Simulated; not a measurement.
Start from PtS2 in the CdI2 type structure (space group P-3m1, No. 164; a = 3.560 Å, c = 4.384 Å; layered).

Level of theory: PBEsol-D3(BJ) (PAW, spin-orbit coupling left out). The cell above is relaxed at this level, which pulls the layers much closer together than in real PtS2 and makes the semiconductor a metal. The response to pressure below is that of this collapsed state.

For the base:

| Item | Value |
|---|---|
| c/a ratio | 1.232 |
| Volume per atom | 16.04 Å³ |

Now apply this change: cell and atoms relaxed at a pressure of 1.5 GPa.

Problem. Estimate the effect on the c/a ratio.

Solution. The c/a ratio falls by 0.014 (1.232 → 1.218).

Problem. What does the calculation give for the volume per atom after the change?

Solution. The volume per atom falls by 0.29 Å³ to 15.75 Å³.

Load acts through the strain it causes; cell and atoms are relaxed under it. Stability against distortions was not tested. All final runs are without spin polarisation.
